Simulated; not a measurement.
# WS2, element substitutions

Consider WS₂ in the 2H-MoS2 type structure (space group P6_3/mmc, No. 194; layered, stacked along the Cartesian z axis).

```xyz
6
Lattice="3.1541 0.0000 0.0000 -1.5770 2.7315 0.0000 0.0000 0.0000 12.1373" Properties=species:S:1:pos:R:3 pbc="T T T"
W      0.0000     1.8210     3.0343
W      1.5770     0.9105     9.1030
S      0.0000     1.8210     7.5283
S      1.5770     0.9105     1.4596
S      1.5770     0.9105     4.6091
S      0.0000     1.8210    10.6777
```

Each row replaces one element on all its sites; cell and atoms are relaxed.

Level of theory: PBE-D3(BJ), no SOC.

| case | lattice parameter a | c/a ratio |
|---|---|---|
| base | 3.154 Å | 3.848 |
| W → P | 3.117 Å | … |
| S → Mo | … | 5.308 |
| S → Ru | 2.745 Å | 4.776 |

What belongs in the blanks?


- W → P, c/a ratio: 3.980
- S → Mo, lattice parameter a: 2.742 Å

No phonon test of stability was made. As relaxed here, PS2, Mo2W and Ru2W are hypothetical phases, not in the database extracts checked. The final runs are not spin-polarised. Mo2W and Ru2W changed shape or symmetry markedly on relaxing and may have left the parent's structure type. The D3 term's C6 switches between coordination references near this geometry, which can add small steps to energies.
